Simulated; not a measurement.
Band offsets of CdTe less CdSe at a (001) junction, both in the zinc blende type (CdSe held in this type, which need not be the stable form) on the lattice of CdSe, plain interfaces, from a 7/7 superlattice relaxed at PBE. Every level ran on that geometry; hybrids on coarser meshes.

Methods: PBE (plane waves to 420 eV, PAW); r2SCAN (plane waves to 500 eV, PAW); HSE06 (plane waves to 420 eV, PAW); HSE06 with spin-orbit coupling (plane waves to 420 eV, PAW). Geometries and values that name no level are of the first. Values not marked SOC have no spin–orbit coupling. Its k-point mesh 6×6×1, Fermi–Dirac width 0.01 eV. HSE06 ran on meshes of its own (5×5×3, 4×4×1, 4×4×3); its edges and gaps are taken over the mesh and over extra points off it, mostly where PBE has its edges.

```csv
level,valence offset (eV),conduction offset (eV),alignment
PBE,+0.66,+0.63,type III
r2SCAN,+0.72,+0.71,type II
"HSE06 edges, PBE line-up",?,?,?
HSE06,?,?,–
HSE06+SOC,?,?,?
```

Question: Complete the blanks.

Answer: 
- HSE06 edges, PBE line-up, valence offset (eV): +0.75
- HSE06 edges, PBE line-up, conduction offset (eV): +0.65
- HSE06 edges, PBE line-up, alignment: type II
- HSE06, valence offset (eV): +0.80
- HSE06, conduction offset (eV): +0.70
- HSE06+SOC, valence offset (eV): +0.95
- HSE06+SOC, conduction offset (eV): +0.69
- HSE06+SOC, alignment: type II

Against the last row, PBE's valence offset differs by -0.29 eV and its conduction offset by -0.06 eV (PBE less that row); the type changes from type III to type II.
